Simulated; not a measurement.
Consider BaTe in the rock salt structure (space group Fm-3m, No. 225; a = 6.941 Å).

Levels (PAW): PBEsol (420 eV, spin-orbit coupling left out); HSE06 (420 eV, no spin-orbit coupling).

Its gap is 1.46 eV with PBEsol and 2.23 eV with HSE06.

One thing is altered: a hydrostatic pressure of 10 GPa.

With PBEsol the gap becomes 0.92 eV.

Task: If the HSE06 correction stayed the same, what would the HSE06 gap be, and what does the HSE06 run give?

Result: A rigid correction of +0.77 eV gives 1.69 eV. The HSE06 run gives 1.64 eV, so the correction itself changes by -0.05 eV.

Single points use the geometry relaxed with PBEsol. The hybrid gap comes from the SCF mesh plus the semilocal run's edge points and a few special points and is an upper bound. Spin-orbit coupling, missing from the scalar runs, can matter with Te. Load acts through the strain it causes; cell and atoms are relaxed under it. Whether these cells are dynamically stable was not tested. No other phases were tried under pressure.
